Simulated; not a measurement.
Functionals compared on H on the unreconstructed (0001) surface of MoP (top plane Mo), one in a 2x2 cell, started at the site 'top Mo', in the program (plane waves, PAW). The structure was relaxed with PBE; the other rows are single points on it, each with its references at the same level. Adsorption energies are against the clean slab and half an H2 molecule, without zero-point energy. Cutoff 420 eV (500 eV for r2SCAN).

Model: 29-atom slab, 9.4 Å thick at the start under the adsorbate (thin: gaps and levels are the slab's own), 5x5x1 mesh, Fermi-Dirac 0.1 eV, dipole correction, 12 atoms held, the rest relaxed; symmetry of the start imposed; no spin, no spin-orbit, no U, no dispersion correction.

| functional | adsorption energy (eV) | work function of the top face (eV) | change of the work function (eV) | rough cost of the single point |
|---|---|---|---|---|
| PBE | -0.16 | 4.76 | 0.63 | – |
| RPBE | … | … | … | about 60 core-seconds (a rough figure) |

**Question.** Complete the blanks.

**Answer.** 
- RPBE, adsorption energy (eV): -0.09
- RPBE, work function of the top face (eV): 4.63
- RPBE, change of the work function (eV): 0.66

The program is an electronic-structure code.
